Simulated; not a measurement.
Defect: interstitial H in rutile GeO2, charge state +1. Level of theory: PBE, PAW (plane waves to 420 eV).

Settings: 72 host sites, the relaxed PBE lattice, one k-point at (0.250, 0.250, 0.250), smearing 0.01 eV, spin-restricted, no image-charge correction. Energies are static. The charge state is imposed; whether it is stable for some Fermi level was not computed. Sites that were not tried may lie lower.

Barriers: single points on a 2×2×2 k-point mesh shifted by half a step at the bands' geometries.

Relaxed starting cell (atoms counted from 1):

```xyz
73
Lattice="8.9748 0.0000 0.0000 0.0000 8.9748 0.0000 0.0000 0.0000 8.7151" Properties=species:S:1:pos:R:3 pbc="T T T"
Ge     0.0523    -0.0670    -0.0443
Ge     0.0528    -0.0663     2.9678
Ge    -0.0102     0.0116     5.8193
Ge    -0.0115     4.4922     0.0057
Ge    -0.0116     4.4922     2.9179
Ge    -0.0063     4.4858     5.8193
Ge     4.4793    -0.0175     0.0036
Ge     4.4793    -0.0174     2.9200
Ge     4.4798     0.0006     5.8193
Ge     4.4649     4.5211    -0.0091
Ge     4.4650     4.5212     2.9327
Ge     4.4994     4.4737     5.8194
Ge     2.3065     2.2357     1.4617
Ge     2.2382     2.2441     4.3702
Ge     2.2381     2.2439     7.2685
Ge     2.2476     6.7154     1.4618
Ge     2.2521     6.7115     4.3747
Ge     2.2522     6.7115     7.2640
Ge     6.5671     2.3395     1.4619
Ge     6.7294     2.2417     4.3650
Ge     6.7294     2.2415     7.2738
Ge     6.7264     6.7345     1.4618
Ge     6.7272     6.7372     4.3715
Ge     6.7271     6.7369     7.2671
O      1.3917     1.3537     0.0148
O      1.3919     1.3538     2.9086
O      1.3769     1.3697     5.8191
O      1.3792     5.8505     0.0135
O      1.3792     5.8507     2.9098
O      1.3863     5.8416     5.8192
O      5.8641     1.3688     0.0206
O      5.8643     1.3687     2.9028
O      5.8747     1.3708     5.8192
O      5.8713     5.8726     0.0083
O      5.8714     5.8728     2.9151
O      5.8661     5.8637     5.8191
O      0.8008     3.5362     1.4617
O      0.8425     3.6069     4.3602
O      0.8423     3.6067     7.2784
O      0.8445     8.1023     1.4618
O      0.8732     8.0793     4.3954
O      0.8733     8.0793     7.2433
O      5.2918     3.6600     1.4618
O      5.3426     3.6199     4.3585
O      5.3429     3.6200     7.2803
O      5.3432     8.1009     1.4618
O      5.3510     8.1090     4.3662
O      5.3511     8.1089     7.2725
O      3.6374     0.8667     1.4618
O      3.6230     0.8687     4.3647
O      3.6229     0.8686     7.2740
O      3.6178     5.3705     1.4618
O      3.6235     5.3587     4.3763
O      3.6235     5.3586     7.2624
O      8.2131     1.0178     1.4620
O      8.1269     0.8639     4.3530
O      8.1270     0.8640     7.2859
O      8.1141     5.3625     1.4618
O      8.1083     5.3656     4.3649
O      8.1083     5.3652     7.2737
O      3.0991     3.1235     0.0064
O      3.0990     3.1235     2.9174
O      3.0984     3.1152     5.8196
O      3.0900     7.5988     0.0089
O      3.0900     7.5989     2.9150
O      3.1117     7.5895     5.8195
O      7.5566     3.1208     0.0250
O      7.5565     3.1212     2.8990
O      7.5902     3.1081     5.8195
O      7.5928     7.6348     0.0238
O      7.5926     7.6357     2.8998
O      7.5914     7.6091     5.8195
H     -0.1541     1.8104     1.4605
```
Cell charge +1.

End state 1 differs by these moves (Å; atoms that move under 0.08 Å are left out):

```tsv
atom	element	Δx	Δy	Δz
1	Ge	-0.06	0.00	0.05
2	Ge	-0.06	0.07	-0.05
4	Ge	0.10	0.16	0.00
19	Ge	0.09	-0.15	0.05
21	Ge	-0.07	-0.05	-0.06
25	O	-0.10	0.09	-0.01
28	O	0.03	0.07	0.00
37	O	0.07	0.12	-0.02
43	O	0.10	-0.04	-0.02
55	O	-0.13	-0.17	-0.01
67	O	0.19	-0.12	-0.02
73	H	-0.28	0.58	-1.45
```

**Question.** Estimate the forward and backward barriers to end state 1 that PBE, PAW returns for this input.

**Answer.** forward 0.63 eV, backward 0.63 eV; at the saddle point atom 73 has neighbours Ge at 2.04; O at 1.23, O at 1.29 Å. The saddle point's order was not checked.

End state 2 differs by these moves (Å; atoms that move under 0.08 Å are left out):

```json
[
 {"atom": "1", "element": "Ge", "Δx": "-0.05", "Δy": "0.06", "Δz": "0.05"},
 {"atom": "2", "element": "Ge", "Δx": "-0.05", "Δy": "0.06", "Δz": "-0.05"},
 {"atom": "4", "element": "Ge", "Δx": "-0.05", "Δy": "0.06", "Δz": "-0.05"},
 {"atom": "5", "element": "Ge", "Δx": "-0.05", "Δy": "0.06", "Δz": "0.05"},
 {"atom": "13", "element": "Ge", "Δx": "0.09", "Δy": "-0.09", "Δz": "0.00"},
 {"atom": "19", "element": "Ge", "Δx": "0.09", "Δy": "-0.09", "Δz": "0.00"},
 {"atom": "37", "element": "O", "Δx": "-0.05", "Δy": "-0.07", "Δz": "0.00"},
 {"atom": "55", "element": "O", "Δx": "-0.05", "Δy": "-0.07", "Δz": "0.00"},
 {"atom": "73", "element": "H", "Δx": "0.30", "Δy": "0.87", "Δz": "0.00"}
]
```

**Question.** Give the forward and backward barriers to end state 2 at the level PBE, PAW.

**Answer.** forward 0.34 eV, backward 0.34 eV; at the saddle point atom 73 has neighbours 2 O at 1.28 Å. The saddle point's order was not checked, and it lies on a symmetry element of the cell, where a band can be held.
